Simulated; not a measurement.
Functionals compared on Cl on the 1x1 (001) (indexed on the two-atom tetragonal cell) surface of TiAl (cut with top plane Al), one in a 2x2 cell, started at the site 'top Al', in the program (plane waves, PAW). The structure was relaxed with PBE; the other rows are single points on it, each with its references at the same level. Cutoff 420 eV (500 eV for r2SCAN).

Slab: 21 atoms, 7.9 Å thick at the start under the adsorbate (thin: gaps and levels are the slab's own); k 5x5x1, smearing 0.1 eV, dipole-corrected; 8 atoms held, the rest relaxed; start symmetry kept, larger cells not searched; no spin, no spin-orbit, no U, no dispersion correction. At the end it is bonded to Al. In PBE this state lies 0.06 eV over the lowest of the starts that converged ('bridge Al-Al (span 2.8 Å)'). These notes are the PBE run's. Adsorption energies are against ½ Cl2(g). A negative adsorption energy means that the adsorbate is more stable on the surface than in its reference.

```json
[
 {"functional": "PBE", "adsorption energy (eV)": "-2.50", "work function of the top face (eV)": "5.10", "change of the work function (eV)": "0.97", "rough cost of the single point": "–"},
 {"functional": "RPBE", "adsorption energy (eV)": "-2.39", "work function of the top face (eV)": "5.02", "change of the work function (eV)": "0.97", "rough cost of the single point": "roughly 50 core-seconds"},
 {"functional": "r2SCAN", "adsorption energy (eV)": "-2.76", "work function of the top face (eV)": "5.16", "change of the work function (eV)": "1.01", "rough cost of the single point": "roughly 110 core-seconds"}
]
```

The program is a first-principles code.
